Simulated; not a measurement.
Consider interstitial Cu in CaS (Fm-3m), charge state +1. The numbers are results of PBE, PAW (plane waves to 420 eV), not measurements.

64-site cell at the relaxed PBE lattice, the Γ point alone, smearing 0.01 eV, spin-restricted, no finite-size correction. No zero-point or tunnelling terms. The charge state is imposed; whether it is stable for some Fermi level was not computed. Sites that were not tried may lie lower.

Barriers: single points on a 2×2×2 k-point mesh shifted by half a step at the bands' geometries.

The only route run: Cu moves alone to another site; the atom moves 2.85 Å along (0.50, 0.00, 0.00) of the unit cell; the moving atom starts with neighbours 4 Ca at 2.75; 4 S at 2.36 Å and ends with 4 Ca at 2.75; 4 S at 2.36 Å. Its barrier is 0.94 eV. The program found a first-order saddle point. The defect has 6 equivalent sites to jump to, 2.83 Å away. Attempt frequency: take 10 THz as a typical guess.

### Question
Estimate the defect's diffusion coefficient at 300 K, how far it wanders in 1 s, and how much an error of 0.1 eV in the barrier would matter.

### Answer
kT = 0.0259 eV, so each jump happens at Γ = ν exp(−E/kT) = 1.0e13 × exp(−36.36) ≈ 1.6e-03 s⁻¹. For uncorrelated jumps in a cubic host D = z λ² Γ / 6 = 6 × (2.83e-8 cm)² × 1.6e-03 / 6 ≈ 1.3e-18 cm²/s. The root-mean-square distance is √(6Dt) ≈ 0.03 nm, less than one jump, so the defect is frozen in. An error of 0.1 eV changes D by a factor exp(0.1/kT) ≈ 48, and the distance by its square root. This is the isolated defect's own diffusivity; trapping, its concentration and zero-point motion are left out.
